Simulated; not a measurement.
Cs: thickness series

The parent structure is Cs in the bcc (W type) structure (space group Im-3m, No. 229).

```
CELL_PARAMETERS angstrom
     -3.07849     3.07849     3.07849
      3.07849    -3.07849     3.07849
      3.07849     3.07849    -3.07849
ATOMIC_POSITIONS crystal
  Cs 0.00000 0.00000 0.00000
```

Cartesian axes are those of the cell as printed.

Free-standing slabs (1 atom(s) a layer) normal to [110] with 15 Å of vacuum; in-plane cell held at bulk.

Method: PBE, PAW, cutoff 420 eV, without spin-orbit coupling.

Notes on the quantities. layer's space group: with vacuum.

```json
[
 {"variant": "1 layer", "thickness between the outermost nuclei": "–", "layer's space group": "Cmmm (No. 65)"},
 {"variant": "2 layers", "thickness between the outermost nuclei": "4.29 Å", "layer's space group": "Cmme (No. 67)"},
 {"variant": "3 layers", "thickness between the outermost nuclei": "8.71 Å", "layer's space group": "Cmmm (No. 65)"},
 {"variant": "4 layers", "thickness between the outermost nuclei": "13.06 Å", "layer's space group": "Cmme (No. 67)"},
 {"variant": "5 layers", "thickness between the outermost nuclei": "17.41 Å", "layer's space group": "Cmmm (No. 65)"},
 {"variant": "6 layers", "thickness between the outermost nuclei": "21.77 Å", "layer's space group": "Cmme (No. 67)"},
 {"variant": "7 layers", "thickness between the outermost nuclei": "26.12 Å", "layer's space group": "Cmmm (No. 65)"}
]
```

Whether these cells are dynamically stable was not tested. All final runs are without spin polarisation.
